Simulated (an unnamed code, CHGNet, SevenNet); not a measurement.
**WO3 (P4/nmm, No. 129; high-temperature phase): c axis length by level of theory**

No measured value is used here.

```json
[
 {"level (code)": "CHGNet 0.3.0", "value (Å)": "3.903"},
 {"level (code)": "SevenNet-0", "value (Å)": "3.897"},
 {"level (code)": "SevenNet-l3i5", "value (Å)": "3.902"},
 {"level (code)": "LDA (unnamed code)", "value (Å)": "3.880"},
 {"level (code)": "PBEsol (unnamed code)", "value (Å)": "3.933"}
]
```

Density-functional levels without +SOC have no spin–orbit coupling. The unnamed code's density-functional and Hartree–Fock values are scalar-relativistic unless marked +SOC, with PAW data made under PBE.

Machine-learned potentials (CHGNet 0.3.0, SevenNet-0, SevenNet-l3i5) are trained on DFT data: a solid inside that data is no test of them.

The unnamed code is a program for electronic structure.
